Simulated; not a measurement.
## Input and output of a self-consistent single point for Cu2WSe4 (I-42m, 7 atoms in the cell) (unnamed code)

Computed with PBEsol, PAW files made with PBE (plane waves; the unnamed code).

The input file:

Unnamed-code input:
```yaml
# Cu2WSe4
crystal:
  lattice:
    - [-2.72473200, 2.72473200, 5.49519000]
    - [2.72473200, -2.72473200, 5.49519000]
    - [2.72473200, 2.72473200, -5.49519000]
  atoms:
    - { symbol: Cu, position: [0.00000000, 0.50000000, 0.50000000] }
    - { symbol: Cu, position: [0.50000000, 0.00000000, 0.50000000] }
    - { symbol: W, position: [0.00000000, 0.00000000, 0.00000000] }
    - { symbol: Se, position: [0.88287000, 0.36733000, 0.00000000] }
    - { symbol: Se, position: [0.63267000, 0.63267000, 0.51554000] }
    - { symbol: Se, position: [0.36733000, 0.88287000, 0.00000000] }
    - { symbol: Se, position: [0.11713000, 0.11713000, 0.48446000] }
kpoints:
  mp_grid: { grid: [3, 3, 3] }
hamiltonian:
  xc: pbesol
  pseudopotentials: { paw: { folder: ./paw }, kind: paw }
scf:
  occupations: { method: fixed }
output:
  forces: true
  eigenvalues: true
  stress: true
```

Output (repeated stretches shortened):

```
WARN basis.ecutwfc = 420 eV, the default
Pseudopotentials: kind: paw
Pseudopotential: Cu, paw, valence charge 19
Pseudopotential: W, paw, valence charge 14
Pseudopotential: Se, paw, valence charge 16
Crystal: 7 atoms, lattice volume = 163.189 Å³
Basis set: ecut = 420 eV, 3171 PW (Γ), exchange–correlation on 90×90×90 points (8 copies of the dense FFT grid, shifted against one another)
Bands: 70, of which v1, the nominal top of the filled ones, is band 58 counted from 1 (57 counted from 0)
Symmetry: 8 space group operations
Space group: I-42m (ITA 121), of the structure as read, at distance tolerance 5.5e-5 Å
k-points: 6 of 27 (time reversal used)
PAW frozen core: Cu, regenerated for the run's functional, and the local potential with it
PAW frozen core: W, regenerated for the run's functional, and the local potential with it
PAW frozen core: Se, regenerated for the run's functional, and the local potential with it
Initial density: superposition of atomic densities (chi_scale 0.1, normalization cell, long waves kept (reshape's long-wave potential 0.01 eV rms))
Initial wavefunctions: pseudopotential atomic-orbital guess
Eigensolver: davidson
Functional: x = pbesol(κ = 0.804, μ = 0.12345679012345678), c = pbesol(β = 0.046)
SCF iter   1: F=—  HF=-45135.428575 eV  |F-HF|=—  |Δ(HF+E_count)|=         —  Δρ=4.93e-2  dr2=6.91e0  ethr=3.10e-3  ⟨swp⟩=4.7  Hψ=1276  notcnv=0  defer=52
all-band conjugate gradients solve this SCF's bands
preconditioner: auto → Resta (q_TF=auto, 2.577 Å⁻¹)
SCF iter   2: F=—  HF=-45134.356253 eV  |F-HF|=—  |Δ(HF+E_count)|=    1.07e0  Δρ=5.12e-2  dr2=2.61e0  ethr=3.10e-3  ⟨swp⟩=2.2  Hψ=618  notcnv=0  defer=44
SCF iter   3: F=—  HF=-45134.178163 eV  |F-HF|=—  |Δ(HF+E_count)|=   1.78e-1  Δρ=2.86e-2  dr2=1.51e0  ethr=2.25e-3  ⟨swp⟩=2.0  Hψ=858  notcnv=0  defer=47
SCF iter   4: F=—  HF=-45133.881176 eV  |F-HF|=—  |Δ(HF+E_count)|=   2.97e-1  Δρ=1.49e-2  dr2=2.25e-1  ethr=1.30e-3  ⟨swp⟩=2.3  Hψ=541  notcnv=0  defer=46
SCF iter   5: F=—  HF=-45133.875653 eV  |F-HF|=—  |Δ(HF+E_count)|=   5.52e-3  Δρ=6.00e-3  dr2=7.07e-2  ethr=1.94e-4  ⟨swp⟩=2.0  Hψ=499  notcnv=0  defer=59
SCF iter   6: F=—  HF=-45133.864400 eV  |F-HF|=—  |Δ(HF+E_count)|=   1.13e-2  Δρ=1.71e-3  dr2=4.35e-3  ethr=6.10e-5  ⟨swp⟩=2.0  Hψ=508  notcnv=0  defer=60
SCF iter   7: F=—  HF=-45133.866324 eV  |F-HF|=—  |Δ(HF+E_count)|=   1.92e-3  Δρ=1.33e-3  dr2=1.85e-3  ethr=3.75e-6  ⟨swp⟩=2.0  Hψ=524  notcnv=0  defer=60
SCF iter   8: F=—  HF=-45133.866400 eV  |F-HF|=—  |Δ(HF+E_count)|=   7.62e-5  Δρ=5.89e-4  dr2=3.74e-4  ethr=1.59e-6  ⟨swp⟩=1.8  Hψ=395  notcnv=0  defer=57
SCF iter   9: F=—  HF=-45133.866416 eV  |F-HF|=—  |Δ(HF+E_count)|=   1.51e-5  Δρ=7.55e-5  dr2=6.26e-6  ethr=3.23e-7  ⟨swp⟩=2.0  Hψ=488  notcnv=0  defer=40
SCF iter  10: F=—  HF=-45133.866448 eV  |F-HF|=—  |Δ(HF+E_count)|=   3.29e-5  Δρ=1.31e-5  dr2=2.34e-7  ethr=5.40e-9  ⟨swp⟩=2.0  Hψ=682  notcnv=0  defer=40
SCF iter  11: F=-45133.866449 eV  HF=-45133.866449 eV  |F-HF|=4.73e-10  |Δ(HF+E_count)|=   3.18e-7  Δρ=7.77e-6  dr2=8.14e-8  ethr=8.62e-11  ⟨swp⟩=10.7  Hψ=2058  notcnv=0
SCF 1 converged in 11 iterations: F = -45133.866449 eV  dr2 = 8.14e-8
SCF converged after 11 iterations
Free energy (F): -45133.866449 eV
Harris-Foulkes:  -45133.866449 eV  (|F-HF|=4.73e-10)
Internal energy: -45133.866449 eV  (E = F + TS)
E sigma→0 (E₀):  -45133.866449 eV
Fermi energy:    7.738137 eV
--- Per-component energies (eV) ---
  E_band       = -2862.579326
  E_kinetic    = 1392.248985
  E_local      = -26186.371726  (includes V_loc(G=0)·N_el)
  E_nonlocal   = 351.414441
  E_hartree    = 12374.800829
  E_xc         = -741.234843
  E_vxc        = -769.900098  (∫ρ·V_xc dr)
  E_paw        = -20353.533665  (= ΣΔE_a)
  E_vpaw       = -2399.553958  (= ΣTr[D̂ρ^β])
  E_aug_tail   = 0.000613  (compensation charges beyond the density's cutoff)
  E_ewald      = -11975.859153
  E_core_change = 4.668070  (= ΣΔE_core)
  E_smearing   = -0.000000  (= −TS)
  E_closure    = 0.000000  (closes the sum)
  Σ components = -45133.866449   (vs F -45133.866449, Δ=0.00e0)
--- Forces (eV/Å), atoms counted from 1 ---
  atom   1  Cu     0.00000000     0.00000000     0.00000000
  atom   2  Cu     0.00000000     0.00000000     0.00000000
  atom   3  W     -0.00000000    -0.00000000    -0.00000000
  atom   4  Se     0.51805553    -0.51805553     0.83955129
  atom   5  Se    -0.51805553    -0.51805553    -0.83955129
  atom   6  Se    -0.51805553     0.51805553     0.83955129
  atom   7  Se     0.51805553     0.51805553    -0.83955129
  max |Σ_I F_I| component: 2.22e-16 eV/Å
--- Stress (GPa, compression-positive) ---
        4.062115       0.000000      -0.000000
        0.000000       4.062115      -0.000000
        0.000000      -0.000000       4.155133
  P = ⅓ Tr σ = 4.0931 GPa (40.931 kbar)
  The stress holds the Pulay correction. Without it, at fixed plane waves, as pw.x and ABINIT print it: P = 4.0541 GPa
--- Band table (eV; the first three rows and the last of 6) ---
  k-point 0: bands = ["-104.0970", "-104.0970", "-66.1703", "-61.7063", "-61.7063", "-61.6156", "-61.6156", "-61.5684", "-61.5684", "-39.4257", "-39.4257", "-39.4257", "-39.4219", "-39.4162", "-39.4160", "-39.4160", "-39.4158", "-39.3867", [...]
  k-point 1: bands = ["-104.0970", "-104.0970", "-66.1704", "-61.7062", "-61.7062", "-61.6156", "-61.6156", "-61.5685", "-61.5684", "-39.4260", "-39.4259", "-39.4254", "-39.4216", "-39.4162", "-39.4161", "-39.4161", "-39.4157", "-39.3867", [...]
  k-point 2: bands = ["-104.0970", "-104.0970", "-66.1704", "-61.7063", "-61.7062", "-61.6156", "-61.6156", "-61.5684", "-61.5684", "-39.4258", "-39.4258", "-39.4255", "-39.4217", "-39.4163", "-39.4161", "-39.4160", "-39.4157", "-39.3867", [...]
  k-point 5: bands = ["-104.0970", "-104.0970", "-66.1704", "-61.7063", "-61.7062", "-61.6156", "-61.6156", "-61.5684", "-61.5684", "-39.4258", "-39.4258", "-39.4255", "-39.4217", "-39.4164", "-39.4161", "-39.4160", "-39.4156", "-39.3867", [...]
```

The run converged in 11 iterations.

The starting cell comes from a database of computed structures (which also holds hypothetical and non-ambient phases and stackings), without a prior relaxation at this level. Its lattice was rescaled by a random factor within 2.5 % of one. Spin-orbit coupling is off. With a pressure of about 4 GPa the cell is away from its equilibrium volume at this level. Forces in this geometry exceed 1 eV/Å. The unnamed code's pressure includes its estimate of the finite-basis (Pulay) stress.
